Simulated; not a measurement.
The reference is BeSe in the zinc blende structure (space group F-43m, No. 216; a = 5.178 Å). Axes: x, y, z lie along the cube axes.

(Cell as relaxed with PBE.)

Levels (PAW): PBE (420 eV, scalar-relativistic without spin-orbit coupling); r2SCAN (500 eV, without spin-orbit coupling).

Each level relaxes its own structure.

```csv
base,PBE,r2SCAN
volume per atom,17.35 Å³,17.19 Å³
lattice parameter a,5.178 Å,5.162 Å
band gap,2.67 eV,3.12 eV
```

It is then changed as follows: strain tensor (xx, yy, zz, yz, xz, xy) = (−0.44, +0.03, −0.36, −0.31, −0.26, +0.06) %, atoms relaxed at fixed cell.

```json
[
 {"quantity": "valley order (the lowest conduction-band minima on the path, energy above the VBM, named in the base's zone)", "PBE": "X along [100] 2.61 eV; X along [001] 2.62 eV; X along [010] 2.65 eV", "r2SCAN": "?"},
 {"quantity": "valence-band top at Γ (three highest levels, from the VBM)", "PBE": "0.00, -0.03, -0.07 eV", "r2SCAN": "?"},
 {"quantity": "pressure (mean of the normal stresses, compression positive)", "PBE": "0.59 GPa", "r2SCAN": "?"},
 {"quantity": "energy relative to the base (free energy F)", "PBE": "+0.5 meV/atom", "r2SCAN": "?"}
]
```

Q: What does r2SCAN give?

A: 
- valley order (the lowest conduction-band minima on the path, energy above the VBM, named in the base's zone), r2SCAN: X along [100] 3.06 eV; X along [001] 3.07 eV; X along [010] 3.10 eV
- valence-band top at Γ (three highest levels, from the VBM), r2SCAN: 0.00, -0.03, -0.07 eV
- pressure (mean of the normal stresses, compression positive), r2SCAN: 0.64 GPa
- energy relative to the base (free energy F), r2SCAN: +0.6 meV/atom

Both order the valleys alike; the two agree on the valence-band top at Γ. Neither level is exact; r2SCAN is the comparison here, not a measurement.

No phonon test of stability was made.
